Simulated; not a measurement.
The parent structure is Ba2TiO4 (space group P4/mmm, No. 123; a = 3.928 Å, c = 8.544 Å; a cell from a computed database, its experimental status unchecked).

Level of theory: r2SCAN+rVV10 (PAW; 500 eV plane waves; no spin-orbit coupling).

Base values:

```
Item                            Result
-----------------------------  -------
Width of the top valence band  0.27 eV
Lattice parameter a            3.928 Å
```

The change: cell and atoms relaxed at a pressure of 0.7 GPa.

Question: Estimate the effect on the width of the top valence band and lattice parameter a.

Answer: The width of the top valence band increases by 0.05 eV to 0.32 eV; the lattice parameter a decreases by 0.012 Å (3.928 Å → 3.916 Å).

The levels and masses belong to the bands next to the band gap. Load acts through the strain it causes; cell and atoms are relaxed under it. Stability against distortions was not tested. The final runs are not spin-polarised.
